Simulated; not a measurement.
Space group Fm-3m (No. 225); a = b = c = 4.856 Å, α = β = γ = 90.00°

| atom | site | symmetry | x | y | z |
|---|---|---|---|---|---|
| Y | 4a | m-3m | 0.0000 | 0.0000 | 0.0000 |
| N | 4b | m-3m | 0.5000 | 0.5000 | 0.5000 |
(The calculation used a cell of 2 atoms; values per cell refer to that cell.)

Levels: band masses from HSE06 with spin-orbit coupling, rigid bands; dielectric response from r2SCAN.

Question: How strongly do carriers couple to polar optical modes here, and what mobility does that allow at 300 K?

Answer: electrons: mass 0.24 mₑ, α = 0.63, about 750 cm²/(V·s) by the iterated Boltzmann equation for weak coupling; holes: mass 0.55 mₑ, α = 0.96, about 210 cm²/(V·s) by the iterated Boltzmann equation for weak coupling (ε∞ 9.6, static ε 77, LO 68 meV).

Model: isotropic Fröhlich coupling of one parabolic band to one effective longitudinal optical (LO) phonon, from the dielectric constants and phonon modes at the zone centre, chosen so that α equals the sum over the polar modes. Acoustic, nonpolar, intervalley and impurity scattering are left out, and they lower the mobility further; with several valleys or bands the averaged mass is a rough stand-in. Semilocal functionals tend to overestimate ε∞, which makes α low and the mobility high.
